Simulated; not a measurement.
Unnamed-code run on Al₂ZnSe₄ (I-4, 7 atoms in the cell): self-consistent single point.

Method: PBEsol with spin-orbit coupling, default PAW files made with PBE (plane waves; the unnamed code).

```yaml
crystal:
  lattice:
    - [-2.68436, 2.68436, 5.31702]
    - [2.68436, -2.68436, 5.31702]
    - [2.68436, 2.68436, -5.31702]
  atoms:
    - { symbol: Zn, position: [0.00000, 0.00000, 0.00000] }
    - { symbol: Al, position: [0.75000, 0.25000, 0.50000] }
    - { symbol: Se, position: [0.38000, 0.39000, 0.51000] }
    - { symbol: Se, position: [0.61000, 0.12000, 0.99000] }
    - { symbol: Se, position: [0.88000, 0.87000, 0.49000] }
    - { symbol: Se, position: [0.13000, 0.62000, 0.01000] }
    - { symbol: Al, position: [0.50000, 0.50000, 0.00000] }
```

Reference input (self-consistent single point, DFT, PBEsol, plane waves, default PAW files made with PBE): kpoints.mp_grid.grid = 5 5 5; kpoints.mp_grid.shift = 0.5 0.5 0.5; hamiltonian.xc = pbesol; hamiltonian.pseudopotentials = {kind: paw} (the program's default PAW files); scf.occupations.method = cold; scf.occupations.width = 0.136 eV. This run's input differs from it in these lines:

Unnamed-code input:
```diff
@@ -19,2 +19,5 @@
   pseudopotentials: { kind: paw }
+magnetization:
+  noncollinear: true
+  spin_orbit: true
 scf:
```

The program printed (abridged):

```
SCF iter   1: F=—  HF=-26033.613841 eV  |F-HF|=—  |Δ(HF+E_count)|=         —  Δρ=4.69e-2  dr2=2.78e0  dr2_m=0.00e0 (ungated)  ethr=3.10e-3  |M|=0.00e0 ∫|m|=0.00e0 μB  |m|>n=0.0e0 m-floor=0.0e0 τ_xc=0.0e0  β_m=0.30  ⟨swp⟩=8.7  Hψ=10041  notcnv=0
all-band conjugate gradients solve this SCF's bands
preconditioner: auto → Resta (q_TF=auto, 2.458 Å⁻¹)
   [... lines left out ...]
SCF iter   8: F=—  HF=-26032.714172 eV  |F-HF|=—  |Δ(HF+E_count)|=   6.52e-5  S|Δr|=    0.00e0  Δρ=1.98e-5  dr2=8.32e-7  dr2_m=0.00e0 (ungated)  ethr=2.72e-8  |M|=0.00e0 ∫|m|=0.00e0 μB  |m|>n=0.0e0 m-floor=0.0e0 τ_xc=0.0e0  β_m=0.95  ⟨swp⟩=3.0  [...]
SCF iter   9: F=-26032.714173 eV  HF=-26032.714173 eV  |F-HF|=1.94e-8  |Δ(HF+E_count)|=   8.74e-7  S|Δr|=    0.00e0  Δρ=8.45e-6  dr2=8.43e-8  dr2_m=0.00e0 (ungated)  ethr=1.22e-10  |M|=0.00e0 ∫|m|=0.00e0 μB  |m|>n=0.0e0 m-floor=0.0e0 τ_xc=0.0e0  [...]
SCF 1 converged in 9 iterations: F = -26032.714173 eV  dr2 = 8.43e-8
Stability not checked (fill_not_monotonic)
Magnetization: |M| = 0.0000 μB,  M = (+0.0000, +0.0000, +0.0000) μB
Absolute magnetization: 0.0000 μB (∫|m|)
  site 0: m = (+0.0000, +0.0000, +0.0000) μB, |m| = 0.0000 μB  (R = 0.98 Å)
  site 1: m = (+0.0000, +0.0000, +0.0000) μB, |m| = 0.0000 μB  (R = 0.96 Å)
  site 2: m = (+0.0000, +0.0000, +0.0000) μB, |m| = 0.0000 μB  (R = 0.96 Å)
  site 3: m = (+0.0000, +0.0000, +0.0000) μB, |m| = 0.0000 μB  (R = 0.96 Å)
  site 4: m = (+0.0000, +0.0000, +0.0000) μB, |m| = 0.0000 μB  (R = 0.96 Å)
   [... lines left out ...]
Free energy (F): -26032.714173 eV
Fermi energy:    8.115798 eV
   [... lines left out ...]
  atom   7  Al     0.00000000     0.00000000    -0.00000000
--- Stress (GPa, compression-positive) ---
        7.658591      -0.000003      -0.000000
        0.000003       7.658591       0.000000
       -0.000000       0.000000       7.238476
  P = ⅓ Tr σ = 7.5186 GPa (75.186 kbar)
  The stress holds the Pulay correction. Without it, at fixed plane waves, as pw.x and ABINIT print it: P = 7.4819 GPa
```

The run converged in 9 iterations. Against the reference run the pressure moves little (7.51 to 7.52 GPa), the largest force stays at 0.908 eV/Å and the gap on the mesh goes from 2.624 to 2.520 eV.

The starting cell comes from a database of published, mostly measured structures (it also holds non-ambient and calculated ones), without a prior relaxation at this level. Its lattice was rescaled by a random factor within 2.5 % of one. With a pressure of about 8 GPa the cell is away from its equilibrium volume at this level. The unnamed code's pressure includes its estimate of the finite-basis (Pulay) stress. Another mesh or the band path of this cell gives a smaller gap, so this value is not converged in the mesh.

Cost on one core of a shared machine: roughly 80 s.
